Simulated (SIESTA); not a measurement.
# Short convergence ladders for Mg (P6_3/mmc, 2 atoms in the cell)

```yaml
crystal:
  lattice:
    - [1.60018, -2.77160, 0.00000]
    - [1.60018, 2.77160, 0.00000]
    - [0.00000, 0.00000, 5.19437]
  atoms:
    - { symbol: Mg, position: [0.33333, 0.66667, 0.25000] }
    - { symbol: Mg, position: [0.66667, 0.33333, 0.75000] }
```

Base method: LDA PW92, numerical atomic orbitals DZP, PseudoDojo LDA standard norm-conserving potentials (rewritten from UPF to PSML) (SIESTA).

Base settings: XC.functional = LDA; XC.authors = PW92; potentials = PseudoDojo LDA standard; PAO.BasisSize = DZP; PAO.EnergyShift = 0.01 Ry; MeshCutoff = 400 Ry; kgrid.MonkhorstPack = 12 12 7; OccupationFunction = FD; ElectronicTemperature = 0.1 eV; MaxSCFIterations = 150.

Core times come from one kind of shared machine, to one figure; runs under 30 s give none.

**The force threshold of a relaxation**

On Mg (P-3m1, 2 atoms in the cell): one atom moved by 0.15 angstrom.

In this ladder: MD.TypeOfRun = FIRE; MD.Steps = 40.

The mesh stays at the base's, so the ladder's end is converged at best in this setting alone.

Only quantities that move along the ladder and can be compared are tabulated.

```tsv
MD.MaxForceTol	free energy less the last step's (meV/atom)	largest force left (eV/Å)	relaxation steps	core time / last (rough)
0.2 eV/Ang	2.31	0.1898	4	–
0.1 eV/Ang	0.29	0.0694	5	0.3
0.05 eV/Ang	0.13	0.0453	8	0.4
0.03 eV/Ang	0.03	0.0226	10	0.6
0.02 eV/Ang	0.01	0.0094	11	0.6
0.01 eV/Ang	0.01	0.0094	11	0.6
0.005 eV/Ang	0.00	0.0049	18	0.9
0.002 eV/Ang	0.00	0.0018	23	1.0
0.001 eV/Ang	0.00	0.0009	24	1
```

Coarsest MD.MaxForceTol that holds the free energy within 0.2 meV/atom of the last step, with all finer ones: 0.05 eV/Ang, at about 0.4 of the last step's time; the step before is off by 0.29 meV/atom.

Coarsest MD.MaxForceTol that holds the largest force left within 0.01 eV/Å of the last step, with all finer ones: 0.02 eV/Ang; the step before is off by 0.022 eV/Å.

**The size of a vacancy's supercell**

On Mg (P6_3/mmc, 2 atoms in the cell), and larger cells.

Steps: 1 x 1 x 1 supercell, one Mg atom taken out, nothing relaxed; 2 x 1 x 1 supercell, one Mg atom taken out, nothing relaxed; and so on, with the mesh thinned in proportion.

Only quantities that move along the ladder and can be compared are tabulated.

| atoms | unrelaxed vacancy energy (eV) | core time / last (rough) |
|---|---|---|
| 2 | 0.775 | – |
| 4 | 1.147 | – |
| 8 | 1.359 | – |
| 16 | 1.335 | 0.4 |
| 24 | 1.324 | 0.6 |
| 36 | 1.333 | 1 |

Smallest size that holds the unrelaxed vacancy energy within 0.02 eV of the last step, with all finer ones: 16, at about 0.4 of the last step's time; the step before is off by 0.026 eV.

On the base run: the starting cell has typed, rounded lattice constants, without a prior relaxation at this level. Its lattice was rescaled by up to half a per cent. Values carry the incompleteness of an atom-centred basis. Where a removed atom's orbitals go with it, this makes the vacancy energy too high at every cell size, so the size ladder levels off without reaching the basis-set limit.
